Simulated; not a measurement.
# Response to strain in KF

Start from KF in the rock salt structure (space group Fm-3m, No. 225; a = 5.4207 Å). Axes: x, y, z lie along the cube axes.

Strains are applied to the cell and any free atomic positions relax; under biaxial strain the out-of-plane vector relaxes too.

Method: PBE (plane waves to 420 eV, PAW, no spin-orbit coupling).

Notes on the quantities. pressure: mean of the normal stresses, compression positive.

```json
[
 {"change": "base", "shortest interatomic distance": "2.710 Å", "band gap": "5.96 eV", "pressure": "0.0 kbar"},
 {"change": "biaxial strain −3.00 %, plane normal [001], relaxed out of plane", "shortest interatomic distance": "2.629 Å", "band gap": "[?]", "pressure": "16.5 kbar"},
 {"change": "biaxial strain −2.50 %, plane normal [001], relaxed out of plane", "shortest interatomic distance": "2.643 Å", "band gap": "6.13 eV", "pressure": "13.3 kbar"},
 {"change": "biaxial strain −1.50 %, plane normal [001], relaxed out of plane", "shortest interatomic distance": "2.670 Å", "band gap": "6.06 eV", "pressure": "7.4 kbar"},
 {"change": "biaxial strain −0.50 %, plane normal [001], relaxed out of plane", "shortest interatomic distance": "2.697 Å", "band gap": "6.00 eV", "pressure": "2.3 kbar"},
 {"change": "biaxial strain +0.50 %, plane normal [001], relaxed out of plane", "shortest interatomic distance": "2.704 Å", "band gap": "5.92 eV", "pressure": "-2.1 kbar"},
 {"change": "biaxial strain +1.00 %, plane normal [001], relaxed out of plane", "shortest interatomic distance": "2.697 Å", "band gap": "5.87 eV", "pressure": "[?]"},
 {"change": "biaxial strain +2.00 %, plane normal [001], relaxed out of plane", "shortest interatomic distance": "2.685 Å", "band gap": "5.79 eV", "pressure": "-7.6 kbar"},
 {"change": "biaxial strain +2.50 %, plane normal [001], relaxed out of plane", "shortest interatomic distance": "2.680 Å", "band gap": "5.74 eV", "pressure": "-9.1 kbar"},
 {"change": "biaxial strain +3.00 %, plane normal [001], relaxed out of plane", "shortest interatomic distance": "2.674 Å", "band gap": "5.70 eV", "pressure": "-10.6 kbar"}
]
```

Q: Fill in the withheld entries from the trend.

A: 
- biaxial strain −3.00 %, plane normal [001], relaxed out of plane, band gap: 6.16 eV
- biaxial strain +1.00 %, plane normal [001], relaxed out of plane, pressure: -4.0 kbar

Whether these cells are dynamically stable was not tested.

The program is a quantum-chemistry and plane-wave code.
